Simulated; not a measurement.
Functionals compared on a constructed model of the (111)B surface of zinc-blende InP, P-terminated, 2x2 In adatom at T1 (bottom of the slab: 3 H on 4 bottom sites), in the program (plane waves, PAW). The structure was relaxed with PBE; the other rows are single points on it. Cutoff 420 eV (500 eV for r2SCAN).

Model: 36-atom slab, 15.6 Å thick at the start with caps and adatoms, 3x3x1 mesh, Fermi-Dirac 0.025 eV, dipole correction, 8 atoms held, the rest relaxed; start symmetry kept, larger cells not searched; no spin (in PBE a spin-polarised start ends 0.05 eV a cell lower), no spin-orbit, no U. The slab shows no gap on its mesh. In PBE it lies 0.32 eV a 1x1 cell over the lowest computed structure of the same composition (2x2 In adatom at H3). These notes are the PBE run's.

| functional | work function of the top face (eV) | rough cost of the single point |
|---|---|---|
| PBE | 4.78 | – |
| r2SCAN | 5.03 | around 7 core-minutes (rough) |

The program is a first-principles code.
